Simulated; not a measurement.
The reference is GaN in the zinc blende structure (space group F-43m, No. 216; a = 4.5485 Å). Axes: x, y, z lie along the cube axes.

Levels (PAW): PBE (420 eV, without spin-orbit coupling); r2SCAN (500 eV, without spin-orbit coupling).

Its gap is 1.54 eV with PBE and 1.94 eV with r2SCAN.

Perturbation: the cell is stretched by 1.91 % along x with no lateral relaxation; the atoms relax in the strained cell.

With PBE the gap becomes 1.39 eV.

Question: If the r2SCAN correction stayed the same, what would the r2SCAN gap be, and what does the r2SCAN run give?

Answer: A rigid correction of +0.40 eV gives 1.79 eV. The r2SCAN run gives 1.78 eV, so the two effects roughly add.

Single points use the geometry relaxed with PBE. Stability against distortions was not tested. This is not the structure that GaN has at room temperature and ambient pressure.
